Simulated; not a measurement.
Surface energy of faces of hcp Mg in PBE and in RPBE, in the program (plane waves, PAW). Symmetric slabs relaxed with PBE from ideal cuts in 1x1 cells (the lowest computed cut and spin start of each face; real faces may reconstruct in larger cells); RPBE values are single points on them, with the bulk at the same level. No spin-orbit coupling, no U.

```csv
face,PBE (J/m²),RPBE (J/m²)
(0001),0.53,0.46
(10-10),0.63,0.58
(10-11),0.66,0.60
(10-12),0.72,0.65
(10-13),0.74,0.68
(11-20),0.73,?
(11-21),0.75,0.70
(11-22),0.72,0.67
(11-23),0.76,0.71
```

Task: Fit a straight line y = a·x + b by least squares to the 8 complete rows (x: PBE (J/m²); y: RPBE (J/m²)).

Result: the means are x̄ = 0.6887 and ȳ = 0.6312; Σ(x − x̄)² = 0.042887 and Σ(x − x̄)(y − ȳ) = 0.045212, so a = 1.054 and b = ȳ − a·x̄ = -0.095. The largest residual is 0.014.

Task: What does the line predict for the withheld row, (11-20), and what did the calculation give?

Result: the line gives 0.67; the calculation gave 0.68, a miss of 0.01, of the size of the fitted rows' scatter and rounding.

The program is a quantum-chemistry and plane-wave code.
